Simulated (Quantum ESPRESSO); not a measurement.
Quantum ESPRESSO run on SnO2 (Cmm2, 6 atoms in the cell): self-consistent single point.

Method of the run: PBE, GBRV 1.5 ultrasoft (PBE) pseudopotentials (plane waves; Quantum ESPRESSO).

```yaml
crystal:
  lattice:
    - [4.72578, 0.00000, 0.00000]
    - [0.00000, 4.72578, 0.00000]
    - [0.00000, 0.00000, 3.18043]
  atoms:
    - { symbol: Sn, position: [0.00000, 0.00000, 0.01572] }
    - { symbol: Sn, position: [0.50000, 0.50000, 0.50000] }
    - { symbol: O, position: [0.30700, 0.30700, 0.00000] }
    - { symbol: O, position: [0.80700, 0.19300, 0.50000] }
    - { symbol: O, position: [0.19300, 0.80700, 0.50000] }
    - { symbol: O, position: [0.69300, 0.69300, 0.00000] }
```

Reference input (self-consistent single point, DFT, PBE, plane waves, GBRV 1.5 ultrasoft (PBE) pseudopotentials): ecutwfc = 40 Ry; ecutrho = 200 Ry; occupations = smearing; smearing = fd; degauss = 0.000734986 Ry; potentials = {Sn: sn_pbe_v1.4.uspp.F.UPF, O: o_pbe_v1.2.uspp.F.UPF}; K_POINTS = automatic 3 3 4 0 0 0; conv_thr = 1e-09 Ry. This run's input differs from it in these lines:

```diff
@@ -17,2 +17,3 @@
    degauss = 0.000734986,
+   nbnd = 26,
 /
```

Output (repeated stretches shortened):

```
     Self-consistent Calculation

     iteration #  1     ecut=    40.00 Ry     beta= 0.70

 %%%%%%%%%%%%%%%%%%%%%%%%%%%%%%%%%%%%%%%%%%%%%%%%%%%%%%%%%%%%%%%%%%%%%%%%%%%%%%
     Error in routine efermig (1):
     internal error, cannot bracket Ef
 %%%%%%%%%%%%%%%%%%%%%%%%%%%%%%%%%%%%%%%%%%%%%%%%%%%%%%%%%%%%%%%%%%%%%%%%%%%%%%

     stopping ...
```

The program stopped with an error at about iteration 1. 

The starting cell has typed, rounded lattice constants, without a prior relaxation at this level. Its lattice was rescaled by up to half a per cent. One atom was moved a little off its site on purpose.
